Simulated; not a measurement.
PbF2: alloy series

The parent structure is PbF₂ in the fluorite structure (space group Fm-3m, No. 225; a = 5.9213 Å).

The other end (x = 1) is GeF2 in the fluorite structure (space group Fm-3m, No. 225; a hypothetical phase, not in the database extracts checked): 13.69 Å³/atom, r2SCAN gap 4.22 eV; this end may not be an ambient phase.

Ge replaces a fraction x of Pb; each row is one arrangement (x, atoms in the cell, starting space group), with cell and atoms relaxed from a symmetric start. Both mixed cells kept their starting space group, so Ge stayed on its symmetric site; off-centre shifts of Ge, which its lone pair can favour, were not tried and could change the gaps.

Levels (PAW): r2SCAN (500 eV, scalar-relativistic without spin-orbit coupling); HSE06 (420 eV, spin-orbit coupling left out).

Band gaps by level, all at the geometries relaxed with r2SCAN:

```tsv
case	r2SCAN	HSE06
base	4.93 eV	5.73 eV
x(Ge) = 0.5, 6 atoms, R-3m	4.29 eV	5.16 eV
x(Ge) = 0.5, 6 atoms, P4/mmm	4.16 eV	5.07 eV
```

Single points use the geometry relaxed with r2SCAN. HSE06 gaps are upper bounds (no full band path). These are small ordered cells, not random alloys; other orderings at the same x differ. Spin-orbit coupling, missing from the scalar runs, can matter with Pb. No phonon test of stability was made.
